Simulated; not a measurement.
# zincblende SiC (F-43m) under biaxial stress in the (001) plane

Cell and atoms are relaxed with PBEsol to each stress (compression positive); bands and masses by PBE with spin-orbit coupling, rigid bands (plane waves, PAW). Strains are changes of length against the unloaded cell.

```yaml
crystal:
  lattice:
    - [0.00000, 2.17843, 2.17843]
    - [2.17843, 0.00000, 2.17843]
    - [2.17843, 2.17843, 0.00000]
  atoms:
    - { symbol: Si, position: [0.00000, 0.00000, 0.00000] }
    - { symbol: C, position: [0.25000, 0.25000, 0.25000] }
```

```csv
stress (GPa),strain [001] (%),strain [100] (%),gap (eV),mₑ* [001],mₑ* [100],mₕ* [001],mₕ* [100]
-20.00,-4.23,5.58,0.534,0.61,0.27,0.44,0.64
-15.00,-2.96,3.98,0.748,0.63,0.26,0.50,0.67
-10.00,-1.84,2.53,0.958,0.64,0.25,0.59,0.71
-5.00,-0.87,1.21,1.161,0.66,0.24,0.70,0.75
0,0,0,1.356,0.30,0.30,0.71,0.71
5.00,0.78,-1.12,1.241,0.24,0.34,0.75,0.60
10.00,1.48,-2.16,1.131,0.24,0.34,0.72,0.54
15.00,2.12,-3.13,1.031,0.25,0.33,0.72,0.52
```

[001] is the normal of the loaded plane; [010] strains as [100]. Masses are conductivity masses at 300 K in electron masses.

From the two loads next to zero, find the biaxial modulus and the ratio of out-of-plane to in-plane strain.

Between -5.00 and 5.00 GPa the strain along [100] changes by -2.33 % and that along [001] by 1.65 %. The modulus is 10.00/0.0233 = 430 GPa and the ratio of the strains 0.71 (PBEsol, atoms relaxed). For a cubic (001) plane the ratio is 2C₁₂/C₁₁ and the modulus C₁₁ + C₁₂ − 2C₁₂²/C₁₁, which gives C₁₁ ≈ 390 GPa and C₁₂ ≈ 138 GPa.

Is the response still linear at the largest tension?

The modulus predicts 4.66 % at -20.00 GPa; the table has 5.58 %, so the crystal is softer there.

How fast does the gap move on either side of zero load?

Under tension, (1.161 − 1.356) eV over -5.00 GPa = 39 meV/GPa, or about -16 eV per unit strain; under compression, (1.241 − 1.356) eV over 5.00 GPa = -23 meV/GPa, or about 10 eV per unit strain. The two slopes part by 62 meV/GPa; gaps are resolved to about 0.01 eV, which allows 4 meV/GPa, so they differ, even in sign: the gap has a turning point near zero load.

Take the carrier density and the relaxation time as fixed, so that ρ ∝ m*. What gauge factor (Δρ/ρ)/ε follows for current along [100] at the loads next to zero?

electrons at -5.00 GPa: (0.24/0.30 − 1)/0.0121 ≈ -17; electrons at 5.00 GPa: (0.34/0.30 − 1)/-0.0112 ≈ -12; holes at 5.00 GPa: (0.60/0.71 − 1)/-0.0112 ≈ 14. These are means over a finite load; the small-strain gauge factor differs, most where the load has already emptied the upper valleys or bands. Carriers and loads whose mass moves by under 12 % aren't resolved and aren't listed. The change of shape, which adds a term of order 1 to 2, and that of the scattering between valleys or bands are left out.

Masses are those of dilute carriers in rigid bands with one relaxation time, without polarons. Third decimals of gaps are kept for the arithmetic. Every relaxation keeps the zincblende phase (space group I-4m2 under this load), so a transition, a distortion that breaks the symmetry or fracture can't show.
